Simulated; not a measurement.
**A self-consistent single point of NiAl (P4mm, 2 atoms in the cell) with the unnamed code**

Level of theory: LDA (PW92), PAW files made with PBE (plane waves; the unnamed code).

Input as run:

Unnamed-code input:
```yaml
crystal:
  lattice:
    - [2.881330, 0.000000, 0.000000]
    - [0.000000, 2.881330, 0.000000]
    - [0.000000, 0.000000, 2.881330]
  atoms:
    - { symbol: Al, position: [0.500000, 0.500000, 0.517353] }
    - { symbol: Ni, position: [0.000000, 0.000000, 0.000000] }
basis:
  ecutwfc: 420.0
kpoints:
  mp_grid: { grid: [11, 11, 11] }
hamiltonian:
  xc: lda
  pseudopotentials: { paw: { folder: ./paw }, kind: paw }
scf:
  occupations: { method: fermi_dirac, width: 0.1 }
output:
  forces: true
  eigenvalues: true
  stress: true
```

Output (repeated stretches shortened):

```
WARN dft: RAYON_NUM_THREADS=1 ignored (pool sized by the plan → 1); use --threads N
Pseudopotentials: kind: paw
Pseudopotential: Al, paw, valence charge 3
Pseudopotential: Ni, paw, valence charge 18
Crystal: 2 atoms, lattice volume = 23.921 Å³
Basis set: ecut = 420 eV, 461 PW (Γ)
Bands: 15, of which v1, the nominal top of the filled ones, is band 11 counted from 1 (10 counted from 0)
Symmetry: 8 space group operations
Space group: P4mm (ITA 99), of the structure as read, at distance tolerance 2.9e-5 Å
k-points: 126 of 1331 (time reversal used)
PAW frozen core: Al, regenerated for the run's functional, and the local potential with it
PAW frozen core: Ni, regenerated for the run's functional, and the local potential with it
Initial density: superposition of atomic densities (chi_scale 0.1, normalization cell, long waves kept (reshape's long-wave potential 0.00 eV rms))
Initial wavefunctions: pseudopotential atomic-orbital guess
Eigensolver: davidson
Functional: x = slater, c = lda
SCF iter   1: F=—  HF=-6288.074202 eV  |F-HF|=—  |Δ(HF+E_count)|=         —  Δρ=8.44e-2  dr2=1.74e0  ethr=3.10e-3  ⟨swp⟩=4.1  Hψ=8416  notcnv=0
all-band conjugate gradients solve this SCF's bands
preconditioner: auto → none
SCF iter   2: F=—  HF=-6287.878319 eV  |F-HF|=—  |Δ(HF+E_count)|=   1.96e-1  Δρ=6.19e-2  dr2=1.01e0  ethr=3.10e-3  ⟨swp⟩=2.0  Hψ=3428  notcnv=0  defer=7
SCF iter   3: F=—  HF=-6287.666254 eV  |F-HF|=—  |Δ(HF+E_count)|=   2.12e-1  Δρ=2.34e-2  dr2=1.20e-1  ethr=3.10e-3  ⟨swp⟩=2.0  Hψ=2461  notcnv=0  defer=7
SCF iter   4: F=—  HF=-6287.646078 eV  |F-HF|=—  |Δ(HF+E_count)|=   2.02e-2  Δρ=5.65e-3  dr2=4.58e-3  ethr=5.69e-4  ⟨swp⟩=2.1  Hψ=3394  notcnv=0  defer=7
SCF iter   5: F=—  HF=-6287.645903 eV  |F-HF|=—  |Δ(HF+E_count)|=   1.76e-4  Δρ=1.07e-3  dr2=1.41e-4  ethr=2.18e-5  ⟨swp⟩=2.3  Hψ=2567  notcnv=0  defer=7
SCF iter   6: F=—  HF=-6287.645872 eV  |F-HF|=—  |Δ(HF+E_count)|=   3.08e-5  Δρ=2.85e-4  dr2=1.19e-5  ethr=6.70e-7  ⟨swp⟩=2.5  Hψ=2995  notcnv=0  defer=7
SCF iter   7: F=—  HF=-6287.645878 eV  |F-HF|=—  |Δ(HF+E_count)|=   6.07e-6  Δρ=5.94e-5  dr2=6.59e-7  ethr=5.66e-8  ⟨swp⟩=2.3  Hψ=2605  notcnv=0  defer=7
SCF iter   8: F=-6287.645878 eV  HF=-6287.645878 eV  |F-HF|=2.32e-9  |Δ(HF+E_count)|=   8.34e-8  Δρ=3.41e-6  dr2=1.64e-9  ethr=4.76e-10  ⟨swp⟩=5.2  Hψ=8482  notcnv=0
SCF 1 converged in 8 iterations: F = -6287.645878 eV  dr2 = 1.64e-9
SCF converged after 8 iterations
Free energy (F): -6287.645878 eV
Harris-Foulkes:  -6287.645878 eV  (|F-HF|=2.32e-9)
Internal energy: -6287.615401 eV  (E = F + TS)
E sigma→0 (E₀):  -6287.630639 eV
Entropy (-TS):   -0.030477 eV (-15.239 meV/atom)
Fermi energy:    13.532814 eV
--- Per-component energies (eV) ---
  E_band       = -341.836830
  E_kinetic    = 368.829028
  E_local      = -3752.989687  (includes V_loc(G=0)·N_el)
  E_nonlocal   = -101.952504
  E_hartree    = 1964.074867
  E_xc         = -151.472937
  E_vxc        = -177.470542  (∫ρ·V_xc dr)
  E_paw        = -2037.445728  (= ΣΔE_a)
  E_vpaw       = -606.400901  (= ΣTr[D̂ρ^β])
  E_aug_tail   = 0.000833  (compensation charges beyond the density's cutoff)
  E_ewald      = -2577.149112
  E_core_change = 0.489838  (= ΣΔE_core)
  E_smearing   = -0.030477  (= −TS)
  E_closure    = 0.000000  (closes the sum)
  Σ components = -6287.645878   (vs F -6287.645878, Δ=0.00e0)
--- Forces (eV/Å), atoms counted from 1 ---
  atom   1  Al     0.00000000     0.00000000    -0.25907300
  atom   2  Ni    -0.00000000     0.00000000     0.25906786
  max |Σ_I F_I| component: 5.14e-6 eV/Å
--- Stress (GPa, compression-positive) ---
       -8.209508       0.000000       0.000000
        0.000000      -8.209508       0.000000
        0.000000       0.000000      -8.311806
  P = ⅓ Tr σ = -8.2436 GPa (-82.436 kbar)
  The stress holds the Pulay correction. Without it, at fixed plane waves, as pw.x and ABINIT print it: P = -8.2913 GPa
--- Band table (eV; the first three rows and the last of 126) ---
  k-point 0: bands = ["-88.9608", "-49.7928", "-49.7928", "-49.7917", "2.4224", "10.2781", "10.2804", "11.9720", "11.9744", "11.9744", "18.9773", "18.9773", "18.9794", "21.7154", "21.7160"]
  k-point 1: bands = ["-88.9607", "-49.7935", "-49.7927", "-49.7927", "2.5744", "10.2686", "10.3132", "11.9087", "11.9087", "11.9791", "17.6066", "19.1765", "19.1765", "21.7237", "22.9146"]
  k-point 2: bands = ["-88.9604", "-49.7985", "-49.7923", "-49.7923", "3.0267", "10.1673", "10.4093", "11.7424", "11.7424", "11.9983", "15.6060", "19.7453", "19.7453", "21.7475", "24.3270"]
  k-point 125: bands = ["-88.9564", "-49.8118", "-49.8117", "-49.8106", "9.3178", "9.4730", "9.4749", "12.4399", "12.4411", "14.5911", "15.4921", "15.4998", "17.0228", "18.3043", "18.3125"]
```

The run converged in 8 iterations.

The starting cell has typed, rounded lattice constants, without a prior relaxation at this level. Its lattice was rescaled by up to half a per cent. One atom was moved a little off its site on purpose. Spin polarisation is off. With a pressure of about -8 GPa the cell is away from its equilibrium volume at this level. The unnamed code's pressure includes its estimate of the finite-basis (Pulay) stress.
